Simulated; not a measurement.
A structure of hcp Y (1 0 0) on silicon (0 0 1) (film strained to the substrate, started from cuts of the bulks and a machine-learned relaxation; slabs Si48 and Y18, which can lie off the formulas) off equilibrium:

```xyz
66
Lattice="5.4700 0.0000 -0.0637 5.4700 10.9400 -0.3418 -1.0803 1.2494 24.8319" Properties=species:S:1:pos:R:3 pbc="T T T"
Si     5.1583    10.2790     1.4659
Si     2.6373     2.5176     1.2149
Si     5.3961     5.4699     1.1999
Si     8.1508     7.7531     1.0544
Si     2.5307     1.4528    -1.0422
Si     4.0139     4.1725    -0.1747
Si     6.3755     6.9951    -0.5228
Si     9.9060     8.8513    -0.3007
Si     8.0890    10.6935     3.8587
Si     5.3598     2.4994     4.0229
Si     2.6188     5.1929     4.0190
Si     5.3834     7.9338     3.9855
Si     3.9291     1.0831     2.7664
Si     6.7050     3.8743     2.5231
Si     3.9744     6.5638     2.6611
Si     6.8393     9.1645     2.5720
Si     5.3887    10.7659     6.6141
Si     2.6505     2.5462     6.8395
Si     5.3907     5.2603     6.7509
Si     8.1289     8.0088     6.6570
Si     1.2513     1.1620     5.5151
Si     4.0064     3.8710     5.4075
Si     6.7526     6.5860     5.3473
Si     9.4860     9.3568     5.2513
Si     8.1459    10.8455     9.3068
Si     5.4200     2.6076     9.5787
Si     2.7016     5.3266     9.5255
Si     5.4127     8.0779     9.3912
Si     4.0347     1.2233     8.2367
Si     6.7732     3.9341     8.1454
Si     4.0379     6.6633     8.0946
Si     6.7710     9.4241     7.9903
Si     5.4596    10.8613    12.0992
Si     2.7281     2.6399    12.4510
Si     5.5007     5.3971    12.1927
Si     8.0701     8.2949    12.0622
Si     1.3394     1.2925    11.0529
Si     4.0621     3.9798    10.9467
Si     6.8121     6.7461    10.7774
Si     4.0612     9.5114    10.7290
Si     8.3096    10.8017    15.2964
Si     5.4794     2.4823    15.1145
Si     1.6698     5.3223    16.1052
Si     5.5344     8.1122    14.9165
Si     4.0655     1.0828    13.8461
Si     1.3948     4.1140    13.8127
Si     4.3146     7.2006    13.1524
Si     6.8309     9.6642    13.6109
Y      5.6189     7.2968    17.6451
Y      5.5806    10.7549    16.3370
Y      5.6066     3.3791    17.9168
Y      2.8041     8.0437    15.6699
Y      8.1792    13.5327    15.5340
Y      4.4330     5.1804    14.9870
Y      5.5987     6.4498    20.7762
Y      5.7148    10.0302    20.4787
Y      0.1977     2.5713    21.2198
Y      2.9266     5.1503    18.6518
Y      8.3977     8.5272    19.3389
Y      2.9027     0.9940    18.8432
Y      4.1604     2.8421    25.0016
Y      5.7284     5.4511    23.9266
Y      6.0433    10.9838    24.1329
Y      2.9492     4.4145    21.8875
Y      2.6541     7.9251    23.0030
Y      8.5498    11.5607    21.9889
```

Computed with PBE (plane waves to 420 eV, PAW). No spin–orbit coupling; the runs are not spin-polarised. Its k-point mesh 5×3×1, Fermi–Dirac width 0.05 eV.

### Question
What forces act on the atoms (eV/Å, in the order given), and what is the pressure?

### Answer
| atom | Fx | Fy | Fz |
|---|---|---|---|
| Si1 | 0.408 | -0.365 | -0.082 |
| Si2 | 0.623 | 0.108 | -0.195 |
| Si3 | 0.264 | 0.013 | 0.254 |
| Si4 | -0.082 | -0.126 | -0.097 |
| Si5 | -0.006 | -0.086 | -0.076 |
| Si6 | -0.041 | -0.396 | 0.188 |
| Si7 | 0.278 | -0.222 | 0.141 |
| Si8 | -0.103 | 0.219 | 0.236 |
| Si9 | 0.037 | -0.149 | 0.079 |
| Si10 | 0.187 | 0.084 | -0.177 |
| Si11 | 0.034 | -0.089 | 0.043 |
| Si12 | 0.044 | 0.010 | -0.017 |
| Si13 | -0.395 | 0.036 | 0.144 |
| Si14 | -0.117 | 0.070 | 0.224 |
| Si15 | 0.057 | 0.089 | 0.248 |
| Si16 | 0.009 | 0.028 | 0.200 |
| Si17 | -0.042 | 0.009 | 0.016 |
| Si18 | 0.089 | 0.009 | -0.057 |
| Si19 | 0.044 | -0.024 | -0.007 |
| Si20 | -0.028 | -0.039 | -0.063 |
| Si21 | -0.032 | -0.023 | 0.004 |
| Si22 | -0.059 | 0.037 | 0.004 |
| Si23 | -0.052 | -0.055 | 0.017 |
| Si24 | 0.126 | 0.113 | -0.139 |
| Si25 | 0.086 | 0.084 | -0.015 |
| Si26 | 0.027 | -0.071 | 0.007 |
| Si27 | 0.084 | 0.057 | 0.026 |
| Si28 | -0.074 | -0.051 | 0.151 |
| Si29 | -0.046 | 0.053 | -0.016 |
| Si30 | -0.062 | 0.002 | 0.060 |
| Si31 | 0.050 | -0.034 | -0.025 |
| Si32 | 0.050 | 0.045 | 0.057 |
| Si33 | -0.104 | -0.127 | -0.108 |
| Si34 | 0.162 | -0.025 | -0.009 |
| Si35 | 0.078 | 0.035 | -0.192 |
| Si36 | 0.047 | 0.179 | -0.194 |
| Si37 | -0.085 | 0.099 | 0.009 |
| Si38 | 0.002 | -0.109 | 0.159 |
| Si39 | -0.016 | 0.081 | 0.041 |
| Si40 | -0.041 | -0.001 | 0.000 |
| Si41 | 0.140 | 0.053 | -0.271 |
| Si42 | -0.051 | 0.375 | -0.116 |
| Si43 | 0.222 | -0.101 | 0.019 |
| Si44 | -0.106 | 0.328 | -0.014 |
| Si45 | -0.390 | 0.137 | -0.250 |
| Si46 | -0.313 | -0.228 | 0.080 |
| Si47 | -0.082 | -0.050 | 0.183 |
| Si48 | 0.077 | -0.104 | 0.042 |
| Y49 | 0.162 | 0.127 | 0.077 |
| Y50 | 0.009 | 0.075 | -0.114 |
| Y51 | -0.032 | -0.049 | -0.294 |
| Y52 | 0.218 | -0.331 | -0.121 |
| Y53 | 0.040 | 0.045 | 0.191 |
| Y54 | 0.070 | -0.010 | 0.492 |
| Y55 | -0.035 | 0.005 | 0.048 |
| Y56 | 0.014 | 0.276 | -0.423 |
| Y57 | -0.016 | -0.150 | 0.414 |
| Y58 | 0.004 | 0.079 | -0.467 |
| Y59 | -0.156 | -0.222 | 0.254 |
| Y60 | 0.042 | 0.005 | -0.046 |
| Y61 | -0.069 | 0.054 | -0.432 |
| Y62 | -0.267 | -0.033 | -0.195 |
| Y63 | -0.036 | 0.389 | 0.264 |
| Y64 | -0.181 | 0.131 | 0.382 |
| Y65 | -0.302 | -0.216 | -0.277 |
| Y66 | -0.369 | -0.057 | -0.261 |

Pressure: 1.04 GPa.
